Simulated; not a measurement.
We look at the formation energy of the neutral V_Sn in SnO (P4/nmm). Reaction: 35 SnO (P4/nmm) + 1/2 O2 (gas) → cell A.

Cell A: a supercell of 72 sites of SnO (P4/nmm) with one empty Sn site amid 4 O; spin state with PBE: run without spin, k-point mesh 2×2×2.
```xyz
71
Lattice="11.5099 0.0000 0.0000 0.0000 11.5099 0.0000 0.0000 0.0000 9.5219" Properties=species:S:1:pos:R:3 pbc="T T T"
Sn     0.0011     1.9211     1.1627
Sn     1.9007    -0.0173     3.6012
O      1.9161     1.9145     0.0018
O     11.5113     0.0008     9.5190
Sn    11.5110     1.9028     5.8930
Sn     1.9221    11.5140     8.3585
O      1.8724     1.8634     4.7150
O      0.0015    -0.0341     4.7744
Sn     0.0013     5.7553     1.1625
Sn     1.9352     3.8382     3.6307
O      1.9151     5.7618     9.5227
O     11.5106     3.8376     9.5314
Sn    11.5111     5.7738     5.8928
Sn     1.9234     3.8380     8.3619
O      1.8710     5.8131     4.7139
O     11.5106     3.8377     4.7935
Sn     0.0016     9.5940     1.1544
Sn     1.8998     7.6946     3.6010
O      1.9192     9.5940    -0.0024
O      0.0016     7.6769    -0.0021
Sn    11.5117     9.5940     5.9357
Sn     1.9214     7.6733     8.3585
O      1.8841     9.5940     4.7748
O     11.5117     7.7121     4.7754
Sn     3.8247     1.9072     1.1782
Sn     5.7563    11.5278     3.6307
O      5.7566     1.9200     9.5460
O      3.8330    -0.0012     0.0019
Sn     3.8890     1.9712     5.8589
Sn     5.7561     0.0061     8.3622
O      5.7569     1.7346     4.8505
O      3.7817    -0.0453     4.7149
Sn     3.8236     5.7699     1.1781
O      5.7562     5.7577     0.0257
O      3.8367     3.8387     9.5456
Sn     3.8881     5.7065     5.8592
Sn     5.7565     3.8390     8.3853
O      5.7566     5.9434     4.8523
O      3.6519     3.8389     4.8505
Sn     3.8393     9.5933     1.1628
Sn     5.7561     7.6589     3.6309
O      5.7557     9.5927     0.0090
O      3.8316     7.6779     9.5236
Sn     3.8210     9.5933     5.8929
Sn     5.7558     7.6702     8.3624
O      5.7556     9.5926     4.7930
O      3.7804     7.7217     4.7146
Sn     7.6878     1.9067     1.1783
Sn     9.6121    -0.0180     3.6012
O      9.5958     1.9139     0.0015
O      7.6793    11.5078     0.0017
Sn     7.6243     1.9707     5.8593
Sn     9.5904    11.5136     8.3585
O      9.6396     1.8627     4.7145
O      7.7308    11.4634     4.7146
Sn     7.6886     5.7708     1.1782
Sn     9.5771     3.8383     3.6309
O      9.5971     5.7628     9.5229
O      7.6760     3.8391     0.0250
Sn     7.6250     5.7071     5.8595
Sn     9.5884     3.8382     8.3623
O      9.6411     5.8143     4.7139
O      7.8617     3.8391     4.8523
Sn     7.6729     9.5931     1.1626
Sn     9.6130     7.6953     3.6010
O      9.5937     9.5936    -0.0019
O      7.6802     7.6785     9.5228
Sn     7.6912     9.5932     5.8929
Sn     9.5914     7.6736     8.3584
O      9.6294     9.5937     4.7758
O      7.7317     7.7231     4.7136
```

Reference: SnO (P4/nmm), 72 atoms in the cell, the relaxed perfect crystal repeated, atoms not moved again, k-point mesh 2×2×2 on the run's own vectors.

Reference: an isolated O2 molecule (triplet) in a box of 11 × 11 × 13 Å.

All numbers come from an electronic-structure code, plane waves with PAW, the program's default PAW set, cutoff 420 eV, 500 eV for r2SCAN. The structures are at rest with PBE+D3(BJ), within the held lattices; other levels are single points on them. Neutral cells; Fermi-Dirac smearing of at most 0.05 eV in the solids, energies taken to zero width. The lattices are those relaxed with PBE+D3(BJ), so at other levels the solids can be strained, which adds to the spread. Larger cells are relaxed from a start prepared with the learned potential CHGNet till forces fall under 0.03 eV/Å, which some starts already meet. A dispersion term (D3(BJ), or D4 for r2SCAN) was computed beside these levels and is taken off wherever the name lacks it. The PAW files were made for PBE and serve at the other functionals too. Space groups of crystals are read within 0.01 Å. Nuclei at rest; no vibrational terms. No structure search was made; lower ones may exist. Spin-orbit coupling is left out. Values are for these cell sizes. Mesh and cell size may move defect energies by 0.1 eV or more. The value holds for the reservoirs listed; other chemical potentials shift it. At the oxygen potential of O2 gas used here, SnO itself would oxidise to SnO2, so a negative value doesn't mean that Sn vacancies form spontaneously where SnO is stable; there the formation energy is higher. Cell A has symmetry P4mm within 0.02 Å and got no random move, so less symmetric positions, which may lie lower, weren't tried.

Problem. Give the value at the level PBE+D3(BJ).

Solution. -0.82 eV, for 35 SnO (P4/nmm) + 1/2 O2 (gas) → cell A.

Problem. How does the value move with the functional?

Solution. 
```csv
Level,value (eV),less PBE+D3(BJ)
r2SCAN,-1.30,-0.48
r2SCAN+D4,-1.22,-0.40
```

The levels shown span 0.48 eV, from r2SCAN (-1.30) to PBE+D3(BJ) (-0.82).
